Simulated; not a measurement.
Consider this model of molten Si₂₄O₄₈W. The frame is taken from the liquid, at a set temperature of 3500 K (mean kinetic temperature of the stretch 3615 K), run with the CHGNet potential and a short-range wall. O atoms were pushed apart under 1.9 Å during the dynamics, to hinder bonds among them. The volume is set by the preparation, not predicted. It is a model cell: composition and starting density were chosen by hand, and all elements were melted together. Formal charges leave 6 electrons over. Levels lie close to the Fermi energy in this frame, and no moments were tried. The stretch lasted under a few ps.

```
WO48Si24
1.0
   10.33591     0.00000     0.00000
    0.00000    10.33591     0.00000
    0.00000     0.00000    10.33591
Si O W
24 48 1
Direct
  0.81195   0.68177   0.04967
  0.59753   0.73262   0.90764
  0.51570   0.22873   0.40987
  0.11702   0.55233   0.48118
  0.26495   0.43726   0.93917
  0.55905   0.44252   0.92868
  0.42754   0.81872   0.67852
  0.08350   0.35596   0.71598
  0.33252   0.28262   0.21998
  0.93562   0.10296   0.65608
  0.66315   0.75796   0.41730
  0.95153   0.36004   0.41969
  0.06844   0.16818   0.19192
  0.18923   0.72952   0.83514
  0.11864   0.82364   0.40333
  0.83671   0.43245   0.78774
  0.34077   0.00643   0.54747
  0.69457   0.10801   0.21267
  0.86209   0.52595   0.25919
  0.54893   0.86379   0.14668
  0.59714   0.50628   0.56979
  0.91226   0.90684   0.21292
  0.77132   0.29080   0.03805
  0.86638   0.80056   0.69828
  0.31706   0.44926   0.25408
  0.53688   0.83310   0.80476
  0.66075   0.78458   0.04975
  0.03876   0.77698   0.77719
  0.08353   0.68794   0.30741
  0.98432   0.45063   0.76499
  0.40208   0.14304   0.50270
  0.60999   0.32320   0.03550
  0.77727   0.80004   0.82294
  0.88938   0.82427   0.07648
  0.83419   0.45996   0.40081
  0.08175   0.46752   0.37151
  0.28840   0.99302   0.68818
  0.59514   0.61372   0.44219
  0.46694   0.22347   0.26120
  0.01941   0.01573   0.12520
  0.43912   0.80726   0.01789
  0.27831   0.55498   0.47561
  0.61826   0.80914   0.28340
  0.66688   0.19670   0.37474
  0.91403   0.27137   0.58830
  0.07941   0.19724   0.72145
  0.41207   0.43989   0.99568
  0.78138   0.13853   0.09697
  0.19342   0.37581   0.80611
  0.07776   0.29520   0.10280
  0.86444   0.95245   0.64810
  0.09783   0.71520   0.51194
  0.79736   0.44979   0.13304
  0.78223   0.96689   0.27371
  0.16122   0.57666   0.91689
  0.10834   0.42932   0.59043
  0.28742   0.74270   0.70595
  0.55465   0.02860   0.19535
  0.62795   0.58127   0.89591
  0.76353   0.48975   0.66343
  0.49107   0.58204   0.65736
  0.99630   0.88950   0.33999
  0.19979   0.20562   0.28264
  0.81111   0.25538   0.89316
  0.97458   0.25739   0.29705
  0.74766   0.78412   0.55073
  0.27018   0.28981   0.06421
  0.81858   0.67565   0.24323
  0.37545   0.74716   0.26752
  0.53499   0.37597   0.49493
  0.46323   0.89196   0.55467
  0.24751   0.94742   0.40322
  0.26346   0.61541   0.29381
```

Calculation: PBE, scalar-relativistic without spin-orbit coupling (plane waves to 420 eV, PAW). Sampling: the zone centre alone; Fermi-Dirac width 0.1 eV; no spin polarisation. One k-point is coarse where levels lie close to the Fermi energy, as here: forces can move by some tenths of an eV/Å on a denser mesh.

### Question
What static pressure (without the ions' kinetic part) does the frame have on this sampling and cutoff?

### Answer
-2.41 GPa

### Question
What forces act on the atoms?

### Answer

```tsv
atom	Fx	Fy	Fz
Si1	2.06	2.96	0.81
Si2	-0.79	4.46	0.07
Si3	0.58	1.34	3.98
Si4	3.98	4.19	8.92
Si5	-3.51	-1.90	-0.23
Si6	0.39	-2.76	-0.02
Si7	-0.99	-2.31	6.01
Si8	-0.70	-6.63	-1.82
Si9	-6.55	1.62	-2.70
Si10	1.29	2.79	0.48
Si11	0.86	-2.84	3.35
Si12	2.10	-5.18	1.11
Si13	0.18	0.46	-0.39
Si14	-3.17	-0.31	-0.99
Si15	2.02	1.99	-0.90
Si16	-3.65	-1.83	1.04
Si17	-1.01	-0.74	-2.66
Si18	-2.27	-4.99	7.89
Si19	-1.82	0.33	-1.98
Si20	-1.86	-0.30	-1.19
Si21	-1.38	1.29	0.15
Si22	1.25	2.06	-4.31
Si23	-1.01	1.48	0.04
Si24	0.58	-0.06	0.83
O25	0.77	-0.99	-0.91
O26	-2.27	-0.34	-3.45
O27	1.02	-0.63	-0.38
O28	0.12	-0.58	-0.13
O29	4.26	-0.97	-3.51
O30	-4.50	3.61	3.65
O31	2.46	1.70	-1.83
O32	0.99	1.15	-0.45
O33	-1.51	-1.95	1.18
O34	1.06	-0.11	1.14
O35	-0.53	0.65	-0.29
O36	-5.02	-5.13	-5.86
O37	0.42	-0.71	0.43
O38	1.61	0.36	-0.50
O39	-0.96	1.52	-0.03
O40	0.11	2.67	3.23
O41	2.27	0.36	2.59
O42	0.05	1.90	-2.52
O43	-1.91	0.18	-0.62
O44	1.02	-1.94	-2.62
O45	-0.80	-0.45	-3.31
O46	-1.64	-3.14	-0.20
O47	0.87	2.48	-2.10
O48	1.22	3.28	-1.84
O49	8.30	0.76	6.28
O50	-2.40	0.10	-2.15
O51	2.65	4.08	-0.21
O52	-1.12	-1.08	4.20
O53	0.94	-2.72	0.14
O54	-0.64	3.16	-0.72
O55	3.10	0.56	0.67
O56	0.95	3.41	-5.62
O57	1.07	-0.49	1.03
O58	0.41	-2.29	-2.31
O59	-1.04	0.12	0.84
O60	-2.58	0.19	-1.99
O61	0.99	-0.14	0.72
O62	-0.13	0.95	1.80
O63	2.89	-0.97	0.00
O64	1.65	2.47	-2.12
O65	-2.60	-0.10	2.72
O66	-0.20	-0.50	-1.65
O67	1.56	1.02	-0.67
O68	0.08	-1.52	0.75
O69	-2.40	-2.60	0.45
O70	0.30	-1.79	-0.46
O71	1.34	0.80	-3.49
O72	-1.86	-2.03	2.62
W73	3.06	0.56	-0.01
```
(forces in eV/Å)
